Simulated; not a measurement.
Surface energy of the (10-10) surface of wurtzite GaN in its 1x1 cell (cut with top plane Ga + N, bottom plane Ga + N), outermost plane spacing 0.93 Å in the ideal cut, worked from total energies, which count from the potentials' own zero.

Method: RPBE, at the PBE geometry (plane waves to 420 eV, PAW).

Model: 20-atom slab, Ga10N10, 12.1 Å thick at the start, 8x5x1 mesh, Fermi-Dirac 0.025 eV, dipole correction, single point; on the structure that PBE left under its start's symmetry; no spin, no spin-orbit, no U.

```
quantity                                                value
---------------------------------------------  --------------
slab, Ga10N10                                  -41746.5415 eV
bulk cell, Ga2N2, on the slab's in-plane mesh   -8349.9026 eV
area of one face                                    16.875 Å²
```

**Question.** What surface energy follows, as the mean over the slab's two faces?

**Answer.** the slab holds N = 5 bulk cells, so E(slab) − N·E(bulk) = 2.971 eV. Divided by 2A = 33.75 Å² this is 88.0 meV/Å², and with 1 eV/Å² = 16.02 J/m², γ = 1.41 J/m².
